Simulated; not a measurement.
A set of related cells and their density of states at the Fermi level.

Cell A: Co (hcp, P6₃/mmc), 2 atoms in the cell; spin state with PBE: run without spin, k-point mesh 30×30×16 on the run's own vectors.
```yaml
crystal:
  lattice:
    - [2.45821, 0.00000, 0.00000]
    - [-1.22911, 2.12887, 0.00000]
    - [0.00000, 0.00000, 3.96041]
  atoms:
    - { symbol: Co, position: [0.33333, 0.66667, 0.75000] }
    - { symbol: Co, position: [0.66667, 0.33333, 0.25000] }
```

Cell B: Co (hcp, P6₃/mmc), 2 atoms in the cell; spin state with PBE: parallel moments, net moment 3.2 μB a cell, k-point mesh 30×30×16 on the run's own vectors.
```
Co
1.0
    2.49344     0.00000     0.00000
   -1.24672     2.15938     0.00000
    0.00000     0.00000     4.03696
Co
2
Direct
  0.33333   0.66667   0.75000
  0.66667   0.33333   0.25000
```

All numbers come from an electronic-structure code, plane waves with PAW, its PAW set soft_1, cutoff 420 eV, 500 eV for r2SCAN. The structures are at rest with PBE; other levels are single points on them. Neutral cells; Fermi-Dirac smearing of at most 0.10 eV in the solids, energies taken to zero width. The lattices are those relaxed with PBE, so at other levels the solids can be strained, which adds to the spread. Spin states are those reached from the starting moments, not proven ground states. A dispersion term ran beside these levels; it doesn't touch the electrons. Cell B has a net moment of 3.5 μB with r2SCAN and 3.2 μB with PBE. Both spins, broadened by a Gaussian of 0.2 eV on the run's mesh.

What does r2SCAN give for the density of states at the Fermi level of each cell (states/eV per atom)?


| system | r2SCAN |
|---|---|
| A | 2.7 |
| B | 0.83 |

With r2SCAN the value of A exceeds that of B by 1.87 states/eV per atom.

Does the picture change with the functional?


| system | PBE |
|---|---|
| A | 2.7 |
| B | 0.91 |

With PBE the value of A exceeds that of B by 1.79 states/eV per atom.
